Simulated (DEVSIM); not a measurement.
Structure: Ni/ZrO2/n-Ge capacitor, at 300 K.

```
layer (left to right)  material  thickness (nm)  Nd (cm⁻³)
---------------------  --------  --------------  ---------
1                          ZrO2            3.70          -
2                            Ge             850     2.4e17
```

Metal gate on the left, work function 5.1 eV. Fixed charge at the semiconductor interface -4.5e10 cm⁻² (in units of +e); no interface traps.

Constants are typed, rounded textbook-type inputs, not results; the design itself was drawn at random and stands for no fabricated device. Values at 300 K.

```tsv
parameter	ZrO2	Ge
gap (eV)	5.7	0.664
affinity (eV)	2.6	4
permittivity	25	16
Nc (cm⁻³)	-	1.04e19
Nv (cm⁻³)	-	6e18
```

Simulated with DEVSIM: 1D Poisson equation in equilibrium, Boltzmann statistics, complete ionisation; no quantum confinement or tunnelling. Metal contacts follow the ideal Schottky-Mott rule: no Fermi-level pinning, no interface dipoles.

Q: Tabulate band edges, carrier densities and field at 0.65 V on the gate.

A: Energies count from the Fermi level of the right contact; mesh points crowd at the junctions.

| x (μm) | Ec (eV) | Ev (eV) | n (cm⁻³) | p (cm⁻³) | field (V/cm) |
|---|---|---|---|---|---|
| 0.000 | 1.850 | -3.850 | < 1e2 | < 1e2 | -78000 |
| 0.0007992 | 1.844 | -3.856 | < 1e2 | < 1e2 | -78000 |
| 0.001850 | 1.835 | -3.865 | < 1e2 | < 1e2 | -78000 |
| 0.002854 | 1.828 | -3.872 | < 1e2 | < 1e2 | -78000 |
| 0.003962 | 0.418 | -0.246 | 1.0e12 | 4.4e14 | -130000 |
| 0.005155 | 0.403 | -0.261 | 1.8e12 | 2.5e14 | -120000 |
| 0.007514 | 0.374 | -0.290 | 5.3e12 | 8.2e13 | -120000 |
| 0.01374 | 0.307 | -0.357 | 7.2e13 | 6.0e12 | -100000 |
| 0.02384 | 0.220 | -0.444 | 2.1e15 | 2.1e11 | -73000 |
| 0.04168 | 0.132 | -0.532 | 6.4e16 | 6.8e9 | -29000 |
| 0.07694 | 0.099 | -0.565 | 2.3e17 | 1.9e9 | -1200 |
| 0.1700 | 0.097 | -0.567 | 2.4e17 | 1.8e9 | ≈ 0 |
| 0.3209 | 0.097 | -0.567 | 2.4e17 | 1.8e9 | ≈ 0 |
| 0.5405 | 0.097 | -0.567 | 2.4e17 | 1.8e9 | ≈ 0 |
| 0.7198 | 0.097 | -0.567 | 2.4e17 | 1.8e9 | ≈ 0 |
| 0.7814 | 0.097 | -0.567 | 2.4e17 | 1.8e9 | ≈ 0 |
| 0.8162 | 0.097 | -0.567 | 2.4e17 | 1.8e9 | ≈ 0 |
| 0.8338 | 0.097 | -0.567 | 2.4e17 | 1.8e9 | ≈ 0 |
| 0.8458 | 0.097 | -0.567 | 2.4e17 | 1.8e9 | ≈ 0 |
| 0.8499 | 0.097 | -0.567 | 2.4e17 | 1.8e9 | ≈ 0 |
| 0.8522 | 0.097 | -0.567 | 2.4e17 | 1.8e9 | ≈ 0 |
| 0.8537 | 0.097 | -0.567 | 2.4e17 | 1.8e9 | ≈ 0 |
